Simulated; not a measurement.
Structures of equal composition on the (0001) surface of wurtzite AlN (Al plane on top): 2x2 Al adatom at H3; 2x2 Al adatom at T4. The slabs share one bottom face, and each structure is named by its start. These are constructed structures in small cells; real faces may alloy, dewet or reconstruct in larger ones, and not all known structures of the face are among them. Slabs of about 13 Å with all that they carry, Fermi-Dirac smearing of 0.025 eV. Bottom of the slabs: H caps. Relaxed from the named starts with such symmetry as they have, on meshes of like density; energies extrapolated to zero smearing; no spin-orbit coupling, no U. Spin-polarised runs, if any, are marked in brackets, and their order is one that fits the cell; the others ran without spin. Where a second, spin-polarised start was run, the lower counts.

Host crystal: wurtzite AlN, with a band gap (PBE, scalar-relativistic without spin-orbit coupling).

Method: r2SCAN, at the PBE geometry (plane waves to 500 eV, PAW).

### Question
Rank these by energy per 1x1 cell (lowest first), as r2SCAN, at the PBE geometry gives it.

### Answer
2x2 Al adatom at T4 (0.000 eV, gap 0.65 eV on the mesh), 2x2 Al adatom at H3 (0.200 eV, gap 0.28 eV on the mesh)
